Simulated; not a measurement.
# A computed series for ZnSiP2: pressure series

Start from ZnSiP2 in the chalcopyrite structure (space group I-42d, No. 122).

```
ZnSiP2
1.0
   -2.70935     2.70935     5.26972
    2.70935    -2.70935     5.26972
    2.70935     2.70935    -5.26972
Zn Si P
2 2 4
Cartesian
  0.00000   2.70935   2.63486
  0.00000   0.00000   0.00000
  2.70935   0.00000   2.63486
  0.00000   0.00000   5.26972
  1.35467   1.44839  -1.31743
  1.35467   1.26095   3.95229
  3.97030   1.35467   1.31743
 -1.26095   1.35467   6.58715
```

Cell and atoms are relaxed at each pressure.

All numbers come from PBE (PAW, spin-orbit coupling left out).

```json
[
 {"P (GPa)": "-0.99", "V (Å³/atom)": "19.576"},
 {"P (GPa)": "3.00", "V (Å³/atom)": "18.711"},
 {"P (GPa)": "6.99", "V (Å³/atom)": "18.018"},
 {"P (GPa)": "14.99", "V (Å³/atom)": "16.940"},
 {"P (GPa)": "30.00", "V (Å³/atom)": "15.530"},
 {"P (GPa)": "50.00", "V (Å³/atom)": "14.263"}
]
```

Problem. Fit a third-order Birch–Murnaghan equation of state.

Solution. Least squares on P(V) = (3B₀/2)[(V₀/V)^(7/3) − (V₀/V)^(5/3)]·[1 + (3/4)(B₀′ − 4)((V₀/V)^(2/3) − 1)] gives V₀ = 19.34 Å³/atom, B₀ = 85 GPa and B₀′ = 4.3.

Between the base and pressure 7 GPa the gap moves from 1.36 eV to 1.19 eV, a mean slope of -24 meV/GPa.

Load acts through the strain it causes; cell and atoms are relaxed under it. Whether these cells are dynamically stable was not tested. No other phases were tried under pressure.
